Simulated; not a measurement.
A periodic model of liquid or glassy (it is in mid-quench) B12Te40: The frame is taken from the quench, at a set temperature of 942 K (mean kinetic temperature of the ramp that ends there 1124 K), run with the CHGNet potential and a short-range wall. The volume is set by the preparation, not predicted. It is a model cell: composition and starting density were chosen by hand, and all elements were melted together. Levels lie close to the Fermi energy in this frame, and no moments were tried. The stretch lasted under a few ps.

```yaml
crystal:
  lattice:
    - [11.40521, 0.00000, 0.00000]
    - [0.00000, 11.40521, 0.00000]
    - [0.00000, 0.00000, 11.40521]
  atoms:
    - { symbol: B, position: [0.50882, 0.10716, 0.62508] }
    - { symbol: B, position: [0.61843, 0.05000, 0.71275] }
    - { symbol: B, position: [0.80661, 0.96106, 0.15724] }
    - { symbol: B, position: [0.71765, 0.61649, 0.88067] }
    - { symbol: B, position: [0.95810, 0.91056, 0.18878] }
    - { symbol: B, position: [0.64313, 0.04526, 0.56393] }
    - { symbol: B, position: [0.13168, 0.71759, 0.75926] }
    - { symbol: B, position: [0.49289, 0.21126, 0.52038] }
    - { symbol: B, position: [0.62316, 0.38409, 0.23771] }
    - { symbol: B, position: [0.23114, 0.49838, 0.12754] }
    - { symbol: B, position: [0.22169, 0.14500, 0.47481] }
    - { symbol: B, position: [0.16544, 0.00993, 0.41695] }
    - { symbol: Te, position: [0.31121, 0.35492, 0.02217] }
    - { symbol: Te, position: [0.73626, 0.42517, 0.83810] }
    - { symbol: Te, position: [0.43290, 0.05387, 0.96849] }
    - { symbol: Te, position: [0.12487, 0.61169, 0.60330] }
    - { symbol: Te, position: [0.31213, 0.66479, 0.16983] }
    - { symbol: Te, position: [0.81848, 0.65898, 0.02249] }
    - { symbol: Te, position: [0.71957, 0.10513, 0.24437] }
    - { symbol: Te, position: [0.68117, 0.21987, 0.47361] }
    - { symbol: Te, position: [0.37506, 0.17252, 0.34821] }
    - { symbol: Te, position: [0.39263, 0.65228, 0.48724] }
    - { symbol: Te, position: [0.82523, 0.04440, 0.98039] }
    - { symbol: Te, position: [0.76017, 0.68023, 0.70332] }
    - { symbol: Te, position: [0.62655, 0.34077, 0.06139] }
    - { symbol: Te, position: [0.41653, 0.91546, 0.19280] }
    - { symbol: Te, position: [0.44207, 0.40083, 0.52118] }
    - { symbol: Te, position: [0.32578, 0.05761, 0.63019] }
    - { symbol: Te, position: [0.56581, 0.88691, 0.76488] }
    - { symbol: Te, position: [0.29175, 0.78633, 0.81372] }
    - { symbol: Te, position: [0.53357, 0.25008, 0.82190] }
    - { symbol: Te, position: [0.00269, 0.98372, 0.55127] }
    - { symbol: Te, position: [0.03089, 0.87768, 0.75733] }
    - { symbol: Te, position: [0.03563, 0.55475, 0.18004] }
    - { symbol: Te, position: [0.19524, 0.41403, 0.29825] }
    - { symbol: Te, position: [0.54361, 0.67002, 0.96591] }
    - { symbol: Te, position: [0.84528, 0.51687, 0.54553] }
    - { symbol: Te, position: [0.43940, 0.57176, 0.74308] }
    - { symbol: Te, position: [0.97803, 0.77945, 0.32457] }
    - { symbol: Te, position: [0.08091, 0.06627, 0.24443] }
    - { symbol: Te, position: [0.05226, 0.23306, 0.87084] }
    - { symbol: Te, position: [0.63616, 0.88650, 0.46654] }
    - { symbol: Te, position: [0.26144, 0.83727, 0.42298] }
    - { symbol: Te, position: [0.80052, 0.40948, 0.32882] }
    - { symbol: Te, position: [0.02415, 0.87461, 0.02253] }
    - { symbol: Te, position: [0.69596, 0.80829, 0.20931] }
    - { symbol: Te, position: [0.89691, 0.29498, 0.04667] }
    - { symbol: Te, position: [0.07782, 0.25873, 0.57707] }
    - { symbol: Te, position: [0.80446, 0.10636, 0.73736] }
    - { symbol: Te, position: [0.52895, 0.53878, 0.27506] }
    - { symbol: Te, position: [0.07996, 0.56483, 0.86611] }
    - { symbol: Te, position: [0.21079, 0.10705, 0.99121] }
```

The numbers are results of PBE, scalar-relativistic without spin-orbit coupling, PAW (unnamed code default set, large-core Te) (plane waves to 420 eV), not measurements. Sampling: one k-point at (1/4, 1/4, 1/4); Fermi-Dirac width 0.1 eV; no spin polarisation. One k-point is coarse where levels lie close to the Fermi energy, as here: forces can move by some tenths of an eV/Å on a denser mesh.

**Question.** What static pressure (without the ions' kinetic part) does the frame have on this sampling and cutoff?

**Answer.** 4.03 GPa

**Question.** List the forces that the calculation returns.

**Answer.** 
```csv
atom,Fx,Fy,Fz
B1,-0.05,1.07,0.09
B2,0.34,1.76,-0.52
B3,1.30,-0.99,1.13
B4,-1.60,-0.84,-1.23
B5,-1.41,1.73,1.16
B6,-0.02,0.55,-0.15
B7,-0.56,-0.71,-0.42
B8,0.02,-0.01,-0.93
B9,1.07,0.40,1.30
B10,-0.04,-0.95,-0.25
B11,0.13,-1.55,0.16
B12,-0.72,1.96,0.67
Te13,0.30,0.77,-0.39
Te14,0.27,0.14,-0.71
Te15,2.50,-0.77,-0.24
Te16,0.31,-0.87,-0.59
Te17,0.15,0.52,-0.26
Te18,1.86,0.73,2.02
Te19,-0.56,0.49,0.22
Te20,0.91,-0.43,0.65
Te21,0.24,0.69,0.54
Te22,0.50,-0.36,0.86
Te23,-0.11,-0.34,0.27
Te24,-0.37,1.64,-0.07
Te25,-0.24,-0.78,-0.41
Te26,-0.14,0.23,0.36
Te27,-0.47,-0.19,0.45
Te28,-0.69,-0.83,0.74
Te29,-0.27,-2.00,0.88
Te30,1.88,0.42,0.58
Te31,-0.57,-0.71,-1.29
Te32,-0.13,0.81,-2.26
Te33,-0.94,0.50,0.74
Te34,-0.28,-0.43,-0.47
Te35,0.00,-0.57,1.08
Te36,-0.14,-0.31,-0.34
Te37,0.47,-0.30,0.12
Te38,-0.37,0.14,0.45
Te39,-0.12,-0.44,0.77
Te40,-0.32,-0.13,0.97
Te41,-0.52,0.98,-1.68
Te42,-0.04,-0.39,0.26
Te43,-0.87,1.07,-0.90
Te44,-0.09,-0.19,-1.33
Te45,1.25,-1.11,-1.50
Te46,0.02,-0.25,-0.62
Te47,0.01,0.20,0.80
Te48,0.78,-0.64,-0.93
Te49,-0.21,0.35,-0.99
Te50,-0.63,0.89,0.20
Te51,-0.51,-0.30,-0.02
Te52,-1.30,-0.63,1.04
```
(forces in eV/Å)
